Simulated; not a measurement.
# LaF₃ (P6₃/mmc, No. 194; start mp-8354; another space group than a measured phase of this formula): equilibrium volume per atom by level of theory

No measured value is used here.

```csv
level (code),value (Å³/atom)
LDA,(withheld)
PBE,14.09
PBEsol,13.45
PBE-D3(BJ),13.86
PBE-D4,13.87
```

Question: Complete the blanks.

Answer: 
- LDA, value (Å³/atom): 12.97

LDA, PBE, PBEsol, PBE-D3(BJ), PBE-D4: the relaxation could not lower the start's symmetry, so the cell can be a saddle point above a distorted one. The program's density-functional and Hartree–Fock values are scalar-relativistic unless marked +SOC, with PAW data made under PBE.

A start named mp-… is a Materials Project structure, which can be a computed phase never made.
